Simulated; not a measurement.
Take VPt$_{3}$ in the Cu3Au type structure (space group Pm-3m, No. 221; ferromagnetic; relaxed with 0.1 eV smearing) as the base.

```
CELL_PARAMETERS angstrom
      3.87067     0.00000     0.00000
      0.00000     3.87067     0.00000
      0.00000     0.00000     3.87067
ATOMIC_POSITIONS crystal
  V  0.00000 0.00000 0.00000
  Pt 0.50000 0.50000 0.00000
  Pt 0.00000 0.50000 0.50000
  Pt 0.50000 0.00000 0.50000
```

Cartesian axes are those of the cell as printed.

Level of theory: PBEsol (plane waves to 420 eV, PAW, no spin-orbit coupling).

Strains are applied to the cell and any free atomic positions relax; under biaxial strain the out-of-plane vector relaxes too; under stress the whole cell relaxes.

One change was made to it. Results:

The energy rises by 197 meV/atom; the largest site moment drops by 0.14 μB, from 1.36 μB to 1.22 μB; the magnetic state remains ferromagnetic.

Task: What was done to the base?
(A) biaxial strain −2.09 %, plane normal [001], relaxed out of plane
(B) uniaxial stress, 5 GPa tension along x
(C) biaxial strain +1.71 %, plane normal [001], relaxed out of plane
(D) biaxial strain +1.62 %, plane normal [001], relaxed out of plane
(E) isotropic strain −3.89 %

Result: E, isotropic strain −3.89 %. For comparison, the energy relative to the base in the other runs: biaxial strain +1.62 %, plane normal [001], relaxed out of plane gives +8.3 meV/atom; biaxial strain −2.09 %, plane normal [001], relaxed out of plane gives +16 meV/atom; uniaxial stress, 5 GPa tension along x gives +4.5 meV/atom; biaxial strain +1.71 %, plane normal [001], relaxed out of plane gives +9.2 meV/atom.

The magnetic state is the one reached from the starting moments; the real material's order can differ, and small cells can't hold many antiferromagnetic ones. Beyond what the load breaks, stability against distortions was not tested.

The program is an electronic-structure code.
